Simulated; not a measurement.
# Zone-centre phonon calculation of Nb3Al2Mo3 (R32, 8 atoms in the cell) at several settings

```
Nb3Al2Mo3
1.0
    3.61050     2.08452     2.92996
   -3.61050     2.08452     2.92996
    0.00000    -4.16905     2.92996
Al Nb Mo
2 3 3
Direct
  0.75189   0.75189   0.75189
  0.24811   0.24811   0.24811
  0.24625   0.75375   0.50000
  0.50000   0.24625   0.75375
  0.75375   0.50000   0.24625
  0.24973   0.75028   0.00000
  0.00000   0.24973   0.75028
  0.75028   0.00000   0.24973
```

Base: PBEsol, default PAW files made with PBE. Its settings: basis.ecutwfc = 30.9 Ry; kpoints.mp_grid.grid = 5 5 5; hamiltonian.xc = pbesol; hamiltonian.pseudopotentials = {kind: paw} (the program's default PAW files); scf.occupations.method = fermi_dirac; scf.occupations.width = 0.0037 Ry. Starting volume 16.54 Å³ per atom.

Each line gives the change from the base single point and the result:

- hamiltonian.xc: pbesol → lda; scf.convergence.dr2_threshold: default (1e-07 eV in the base single point, 1e-11 eV in the phonon run below) → 0.0001 eV (the ground-state cycle still ran on to about 2e-08 eV, so this row doesn't test a density converged only to 0.0001 eV); phonons.method: default → dfpt [DFT, LDA (PW92), plane waves, default PAW files made with PBE]: zone-centre frequencies (cm⁻¹; negative means imaginary) 0, 0, 0, 125, 125, 126, 126, 128, 128, 138, 138, 146, 154, 155, 155, 199, 204, 204, 282, 284, 289, 289, 294, 294.
- hamiltonian.xc: pbesol → lda; phonons.method: default → dfpt [DFT, LDA (PW92), plane waves, default PAW files made with PBE]: zone-centre frequencies (cm⁻¹; negative means imaginary) 0, 0, 0, 125, 125, 126, 126, 128, 128, 138, 138, 146, 154, 155, 155, 199, 204, 204, 282, 284, 289, 289, 294, 294.

The starting cell comes from a database of computed structures (which also holds hypothetical and non-ambient phases and stackings), without a prior relaxation at this level. Spin polarisation is off. In the base run, with a pressure of about -7 GPa the cell is away from its equilibrium volume at this level.

Frequencies belong to this unrelaxed cell. It is a metal, so no LO-TO splitting arises.

Left out of this page: 1 run of the series outside the window shown, repeating another row's setting, or not comparable.

Keys are those of the program.
